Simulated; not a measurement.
P on the Al site (P_Al) in fcc Al (start: the Al site; 108-site cell, 4×4×4 shifted sampling), impurity bounded by its compound with the host (Δμ(Al) = 0.00 eV, Δμ(P) = -1.26 eV, bounded by zinc-blende AlP; only phases computed here count, gases as isolated molecules at 0 K). Calculation: PBE, PAW (plane waves to 420 eV). In charge state 0 (not spin-polarised) the formation energy is 1.64 eV. The crystal has 6.06 × 10^22 Al sites per cm³.

Task: Aluminium melts below 1100 K. As if the crystal stayed solid, estimate the equilibrium concentration at 1100 K in the dilute limit, leaving out vibrational entropy and degeneracy.

Result: kT = 0.0948 eV; c = N exp(−E_f / kT) = 6.06 × 10^22 × exp(−17.3) ≈ 2 × 10^15 cm^-3. An error of 0.2 eV in E_f moves this by a factor of 8.
